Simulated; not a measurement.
## Pressure series in CsSnBr3

Consider CsSnBr3 in the cubic perovskite structure (space group Pm-3m, No. 221; a = 5.764 Å).

Cell and atoms are relaxed at each pressure.

All numbers come from PBEsol (plane waves to 420 eV, PAW, no SOC), earlier PAW set.

Notes on the quantities. enthalpy: H = E + PV relative to the base's energy.

```json
[
 {"variant": "base", "shortest interatomic distance": "2.882 Å", "enthalpy": "–", "band gap": "0.22 eV", "density": "4.26 g/cm³"},
 {"variant": "pressure −2 GPa", "shortest interatomic distance": "2.997 Å", "enthalpy": "-0.50 eV/atom", "band gap": "0.80 eV", "density": "3.79 g/cm³"},
 {"variant": "pressure −1 GPa", "shortest interatomic distance": "2.931 Å", "enthalpy": "-0.25 eV/atom", "band gap": "0.49 eV", "density": "4.05 g/cm³"},
 {"variant": "pressure 0.9 GPa", "shortest interatomic distance": "2.846 Å", "enthalpy": "+0.21 eV/atom", "band gap": "zero", "density": "4.42 g/cm³"},
 {"variant": "pressure 2.1 GPa", "shortest interatomic distance": "2.807 Å", "enthalpy": "+0.48 eV/atom", "band gap": "zero", "density": "4.61 g/cm³"},
 {"variant": "pressure 4.5 GPa", "shortest interatomic distance": "2.746 Å", "enthalpy": "+0.99 eV/atom", "band gap": "zero", "density": "4.93 g/cm³"},
 {"variant": "pressure 9 GPa", "shortest interatomic distance": "2.665 Å", "enthalpy": "+1.88 eV/atom", "band gap": "zero", "density": "5.39 g/cm³"},
 {"variant": "pressure 15 GPa", "shortest interatomic distance": "2.588 Å", "enthalpy": "+2.97 eV/atom", "band gap": "zero", "density": "5.88 g/cm³"},
 {"variant": "pressure 22.5 GPa", "shortest interatomic distance": "2.518 Å", "enthalpy": "+4.21 eV/atom", "band gap": "zero", "density": "6.39 g/cm³"},
 {"variant": "pressure 30 GPa", "shortest interatomic distance": "2.467 Å", "enthalpy": "+5.37 eV/atom", "band gap": "zero", "density": "6.79 g/cm³"}
]
```

The mesh was chosen for an insulator and is coarse for the gapless case. Load acts through the strain it causes; cell and atoms are relaxed under it. Whether these cells are dynamically stable was not tested. Competing high-pressure phases were not computed. All final runs are without spin polarisation. Many cubic perovskites are stable only at high temperature; tilts and polar distortions were not tested. A zero or small gap of CsSnBr3 can be the functional's error rather than a property of the material.

The program is a first-principles code.
